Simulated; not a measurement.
**Step by step: formation energy of the neutral V_Co in CoSi (P2₁3)**

Consider the formation energy of the neutral V_Co in CoSi (P2₁3). Reaction: 32 CoSi (P2₁3) → cell A + Co (hcp).

A: a supercell of 64 sites of CoSi (P2₁3) with one empty Co site amid 7 Si; an odd number of electrons; spin state with PBE: no moments.

Co (hcp, P6₃/mmc), 2 atoms in the cell; spin state with PBE: parallel moments, net moment 3.2 μB a cell.

Method: PAW, neutral cells at 0 K with nuclei at rest, on structures from PBE. The program runs with its default PAW set. Larger cells are relaxed from a start prepared with the learned potential CHGNet, on a coarser mesh till forces fall under 0.03 eV/Å, which some starts already meet. A dispersion term (D3(BJ), or D4 for r2SCAN) was computed beside these levels and is taken off wherever the name lacks it. Space groups of crystals are read within 0.01 Å. Spin states are those reached from the starting moments, not proven ground states. Mesh and cell size may move defect energies by 0.1 eV or more. The value holds for the reservoirs listed; other chemical potentials shift it. Cell A has symmetry R3 within 0.02 Å and got no random move, so less symmetric positions, which may lie lower, weren't tried.

Total energies of the cells in eV, at zero smearing width. They compare only within one column; the weights balance every element.

| cell | atoms | weight | PBE |
|---|---|---|---|
| A: CoSi:V_Co | 63 | +1 | -179293.93586 |
| Co (hcp) | 2 | +1/2 | -10252.30278 |
| CoSi (P2₁3) | 64 | −1 | -184421.51247 |

PBE: (-179293.93586) + 1/2 × (-10252.30278) − (-184421.51247) = 1.425 eV.

What follows from the PBE value: The value above is the Co-rich limit, with Co (hcp) as reservoir. The host forms with -0.61 eV/atom at this level, so before it gives way to its other element Δμ(Co) can go down to -0.61 × 2 = -1.22 eV (other compounds may narrow the range). The defect releases 1 Co, so the Co-poor limit is 1.43 + 1 × (-1.22) = 0.21 eV.

With the reservoirs of the reaction as written, and without entropy terms or charged states, the share of sites that hold the defect in equilibrium is exp(−1.43 eV/k_BT) = 6.2×10^-8 at 1000 K.
